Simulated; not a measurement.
CoSi2: element substitutions

Take CoSi2 (space group Fm-3m, No. 225; a = 5.3149 Å) as the base.

Each row replaces one element on all its sites; cell and atoms are relaxed.

Calculations: r2SCAN (PAW, no SOC).

Candidates:
(a) Co → Hg
(b) Co → Tl
(c) Si → C
(d) Co → Ni

Base values:

```
Quantity            Value
---------------  --------
Volume per atom  12.51 Å³
```

### Question
Order them by volume per atom, highest first.

### Answer
(b) Co → Tl (24.32 Å³), (a) Co → Hg (21.26 Å³), (d) Co → Ni (13.03 Å³), (c) Si → C (7.89 Å³)

Swap products start from the parent's structure and symmetry; they can be hypothetical, and stability was not tested. CoSi2 and CoC2 were relaxed with spin polarisation from a moment on Co, which vanished. TlSi2, with an odd electron count, was started without moments. All final runs are non-spin-polarised.
